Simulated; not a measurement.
The reference is HgSe in the zinc blende structure (space group F-43m, No. 216; a = 6.183 Å). Axes: x, y, z lie along the cube axes.

Structures relaxed with the program, r2SCAN, PAW, cutoff 500 eV, without spin-orbit coupling.

Base:

Simulated powder pattern, Cu Kα1, λ = 1.54056 Å (kinematic, ideal powder, no thermal factors, no anomalous dispersion; the 14 strongest lines at most, above 2 %, up to 2θ = 90°):

```
2θ (°)  I/Imax (%)    hkl
------  ----------  -----
24.92          100  (111)
28.85           16  (200)
41.26           68  (220)
48.81           50  (311)
51.13          4.7  (222)
59.77           12  (400)
65.77           21  (331)
67.71          6.3  (420)
75.22           24  (422)
80.67           16  (511)
89.61          8.1  (440)
```

Modification: biaxial strain −2.08 %, plane normal [001], relaxed out of plane (Cartesian); in-plane vectors clamped, the third vector and the atoms free.

After the change:

Simulated powder pattern, Cu Kα1, λ = 1.54056 Å (kinematic, ideal powder, no thermal factors, no anomalous dispersion; the 14 strongest lines at most, above 2 %, up to 2θ = 90°):

```csv
2θ (°),I/Imax (%),hkl
25.03,100,(111)
27.97,5.8,(020)
29.48,10,(200)
41.08,46,(220)
42.18,22,(202)
47.74,18,(131)
49.67,32,(311)
61.18,7.2,(400)
65.57,14,(331)
67.16,6.6,(313)
74.10,8.4,(242)
76.36,15,(422)
82.57,7.7,(511)
89.14,5.5,(440)
```

The indices refer to the base's conventional cell; one index is shown for lines that coincide. The space group is now I-4m2 (No. 119).

Stability against distortions was not tested. All final runs are without spin polarisation.
